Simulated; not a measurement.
Base system: AlP in the zinc blende structure (space group F-43m, No. 216; a = 5.5078 Å). Axes: x, y, z lie along the cube axes.

All numbers come from PBE/PAW, no SOC.

A first run, uniaxial strain ε_yy = −2.10 %, gives secant values C11 ≈ 130 GPa and C12 ≈ 66 GPa from its stress. A second run applies uniaxial stress, 2 GPa tension along z.

### Question
What does linear elasticity predict for Young's modulus in the second run, and what does the run give?

### Answer
Linear elasticity: (C11 − C12)(C11 + 2 C12)/(C11 + C12) = 86 GPa. The run gives 90 GPa; any difference comes from nonlinear terms at these strains and numerical noise.

Beyond what the load breaks, stability against distortions was not tested.
